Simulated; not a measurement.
Consider HgTe in the zinc blende structure (space group F-43m, No. 216; a = 6.510 Å). Axes: x, y, z lie along the cube axes.

Computed with Kohn–Sham DFT with the PBEsol functional, run with PAW and 420 eV plane waves, spin-orbit coupling left out, earlier PAW set.

For the base:

- Pressure = 0.0 GPa
- Shortest interatomic distance = 5.327 bohr

One thing is altered: strain tensor (xx, yy, zz, yz, xz, xy) = (+0.66, −0.33, −1.44, +0.30, +0.82, −0.92) %; the atoms relax in the strained cell.

Task: How does this affect the largest internal atomic displacement?

Result: The largest internal atomic displacement amounts to 0.018 Å.

Task: What does the calculation give for the valley order after the change?

Result: The valley order (the lowest conduction-band minima on the path, energy above the VBM, named in the base's zone) comes out as Γ 0.03 eV; L along [11-1] 0.44 eV; L along [111] 0.62 eV; L along [1-1-1] 0.64 eV.

Task: Predict the new energy relative to the base.

Result: The energy rises by 2.4 meV/atom.

Task: Predict the new pressure.

Result: The pressure (mean of the normal stresses, compression positive) goes from zero to 0.5 GPa.

Task: Predict the new shortest interatomic distance.

Result: The shortest interatomic distance drops by 0.027 bohr (5.327 bohr → 5.300 bohr).

With Hg and Te present, leaving out spin-orbit coupling can change the band edges. Stability against distortions was not tested. All final runs are without spin polarisation. The 0.03 eV between the VBM and the Γ valley is smaller than the smearing width of 0.05 eV.
